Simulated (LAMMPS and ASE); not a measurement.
Interatomic potentials scored against PBE on 6 thermal frames of CoSi2 (fluorite), 96 atoms, from CHGNet MD at 1200 K and 0 GPa (started from the crystal; by its diffusion the run was solid).

Reference: DFT, PBE, plane waves, the unnamed code's default PAW set, run with the unnamed code at one k-point, whose own sampling error enters the misses (most for metals); rms force 1.27 eV/Å, static pressure 0.8 GPa, which carries the basis error of a finite cutoff. Potentials ran in LAMMPS and ASE. The frames were drawn by MD with CHGNet 0.3.0, so they lie where that potential goes, which can favour it. The MPtrj networks were trained on PBE and PBE+U, and their training set holds relaxations of crystals, many of these compositions among them. Potentials trained on another functional, or fitted to measurement, also carry the gap between that and the reference.

- CHGNet r2SCAN: CHGNet transfer-learned on r2SCAN data
- SevenNet-0: SevenNet-0, trained on MPtrj
- SevenNet-l3i5: SevenNet-l3i5, trained on MPtrj
- CHGNet 0.3.0: CHGNet 0.3.0, trained on MPtrj (PBE and PBE+U)

```json
[
 {"potential": "SevenNet-l3i5", "force RMSE (eV/Å)": "0.29", "RMSE over rms force": "0.23", "force correlation": "0.98", "relative energy RMSE (meV/atom)": "3.5", "static pressure miss (GPa)": "-0.6"},
 {"potential": "SevenNet-0", "force RMSE (eV/Å)": "0.36", "RMSE over rms force": "0.28", "force correlation": "0.96", "relative energy RMSE (meV/atom)": "4.7", "static pressure miss (GPa)": "-0.3"},
 {"potential": "CHGNet 0.3.0", "force RMSE (eV/Å)": "0.48", "RMSE over rms force": "0.38", "force correlation": "0.98", "relative energy RMSE (meV/atom)": "5.6", "static pressure miss (GPa)": "-2.5"},
 {"potential": "CHGNet r2SCAN", "force RMSE (eV/Å)": "0.83", "RMSE over rms force": "0.66", "force correlation": "0.95", "relative energy RMSE (meV/atom)": "8.6", "static pressure miss (GPa)": "-4.7"}
]
```
